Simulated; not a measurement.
System: antifluorite Li₂S. Method: r²SCAN (plane waves, PAW).

Run with plane-wave cutoff 560 eV, 10×10×10 k mesh, Fermi–Dirac smearing 0.01 eV, scalar-relativistic PAW data made under PBE.

The cell has the measured lattice: a = b = c = 5.7098 Å, α = β = γ = 90.00°.

Predict the band gap and smallest direct gap on the k points sampled.


- band gap: 3.88 eV (indirect)
- smallest direct gap on the k points sampled: 4.90 eV

Note: cell and atoms aren't relaxed at this level (pressure -0.4 GPa).

Computed values are for the static lattice.
